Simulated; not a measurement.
Input:

```xyz
2
Lattice="0.1090 2.9169 2.9169 2.9169 0.1090 2.9169 2.9169 2.9169 0.1090" Properties=species:S:1:pos:R:3 pbc="T T T"
Ga     0.0123     0.0123     0.0123
As     1.4734     1.4734     1.4734
```

Computed with r2SCAN with spin-orbit coupling, rigid bands (plane waves, PAW). Condition of this run: uniaxial stress along [111] of -6 GPa (compression positive) (the target of the relaxation). How the cell was made: cell and atoms relaxed with PBEsol, then loaded as said.

Q: Predict the conductivity mass of dilute holes (n e² τ/σ) at 300 K, with σ averaged over the three Cartesian directions.

A: 0.23 mₑ. This average hides a strong anisotropy: the holes are much heavier along the [111] stress axis than across it.

Q: What conductivity effective mass do dilute electrons have at 300 K?

A: 0.044 mₑ.

Q: And the band gap?

A: 0.39 eV at this level; semilocal functionals usually fall short of the measured gap.

Rigid bands, one relaxation time for all states, no polarons. Geometry: cell and atoms relaxed with PBEsol.
